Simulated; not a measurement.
Starting geometry of a relaxation of a model of amorphous Si24O48Mo, as a machine-learned potential (CHGNet) left it. It is a model cell: composition and starting density were chosen by hand, and all elements were melted together. Formal charges leave 6 electrons over.

```
MoO48Si24
1.0
   10.33714     0.00000     0.00000
    0.00000    10.33714     0.00000
    0.00000     0.00000    10.33714
Si O Mo
24 48 1
Cartesian
  4.78380   4.96137   2.80939
  8.80260   4.27850  10.12275
  5.09787   9.95762   3.34837
  1.64032   9.44546   7.00891
  7.95433   6.97114   6.01892
  4.82374   3.03529   5.33265
  9.56570   4.48638   5.31511
  3.02031   7.01584   1.17189
  6.22517   0.17938   0.63438
  5.91614   3.25867   0.37230
  9.37157   5.14635   2.49865
 10.15543   1.03877   3.46606
  9.31258   9.59986   5.60343
  4.89372   4.63016   8.14309
  3.47487   7.08487   7.26598
  5.12803   8.36799   9.44203
  0.63175   7.59154   1.36117
  7.38105   6.48216   8.84040
 10.15913   3.38152   7.32689
  5.14501   7.17044   4.80814
  2.67594   0.93647   4.62742
  7.42745   1.30618   4.76351
  1.15728   1.24890   8.93526
  9.50840  10.31700   0.60979
 10.10791   4.38565   3.77202
  2.07554   8.05891   2.05827
 10.09549   0.65253   9.59181
  3.52326   5.69846   2.00765
  3.59080   1.98351   5.49886
  4.12021   7.69313   0.22141
  4.41011   3.87980   3.97054
 10.14760   0.82001   1.85461
 10.05476   9.92768   4.19265
  8.75907   8.12394   5.26642
  5.47557   9.94617   9.62949
 10.12150   6.58951   2.29771
  6.32940   5.39810   8.22795
  8.37268   5.83838   9.96143
  8.71391   1.81055   3.82213
  8.99550   3.14482   6.15889
  5.56005   6.15794   3.59008
  2.04333   7.86348   7.24853
  4.89449   3.64891   9.46961
  4.53323   8.13393   7.95278
  4.79719   8.59097   4.15288
  1.91625   2.26949   9.92177
  0.43879   4.68973   6.46538
  6.57717   7.64043   9.61739
  1.59812   6.54679   0.30495
  2.03162  10.31630   8.34545
  6.37085   2.47608   5.23584
  6.43795   0.32959   3.91593
  0.01796   9.52174   6.84125
  4.81093   3.89020   6.71792
  3.87468   6.69375   5.72467
  3.69232   0.46033   3.41975
  8.35417   5.56484   5.32012
  2.33830  10.03880   5.64921
  6.37559   7.23623   5.85024
  8.30718   6.99472   7.61224
  7.86413   0.02803   0.60731
 10.04917   8.74114   0.69790
  9.77315   4.21438   1.12922
  1.29356   1.61139   3.98306
  8.11557   0.34945   5.92210
  5.67695   4.26109   1.63914
  5.52732   9.63068   1.81359
  5.72256   1.72199   0.82337
  7.48221   3.35693  10.25615
  0.74394   2.08520   7.55194
  9.63825   3.83310   8.80870
  3.61199   5.69042   8.18705
  1.75169   4.29348  10.21009
```

Method: PBE, scalar-relativistic without spin-orbit coupling (plane waves to 420 eV, PAW). Sampling: the zone centre alone; Fermi-Dirac width 0.02 eV; no spin polarisation. One k-point is coarse where levels lie close to the Fermi energy, as here: forces can move by some tenths of an eV/Å on a denser mesh. The cell may change its shape at fixed volume.

Neighbours within Si-Si 2.60 Å, Si-O 2.02 Å, Si-Mo 2.74 Å, O-O 1.58 Å, O-Mo 2.42 Å, Mo-Mo 3.04 Å count as bonded. Two cations that share two anions don't count as bonded, nor two that share one unless they lie closer than Si-Si 2.38 Å, Si-Mo 2.66 Å, Mo-Mo 2.95 Å.

**Question.** What does the relaxation do?

**Answer.** The energy falls by 32 meV/atom in 26 steps, and the largest force component goes from 2.29 to 0.024 eV/Å. Self-consistency was reached. Stress components of up to 0.6 GPa stay. Mean coordination at one set of cut-offs (metal atoms count anions alone where O, N, F or Cl are present): Si 3.96 to 3.96, O 2.02 to 2.06, Mo 2.00 to 4.00. A later run seeded with moments kept them and lay lower, so this end isn't the lowest state found.

**Question.** Which 6 atoms move most, and how (Å, apart from the cell's own change and a common shift)?

**Answer.** 
| atom | dx | dy | dz |
|---|---|---|---|
| O57 | 1.05 | 0.75 | 0.36 |
| O59 | 0.31 | -0.71 | -0.44 |
| O34 | -0.56 | 0.48 | 0.34 |
| O40 | 0.11 | 0.60 | 0.20 |
| O47 | 0.57 | -0.20 | 0.15 |
| Si7 | 0.47 | 0.34 | 0.20 |
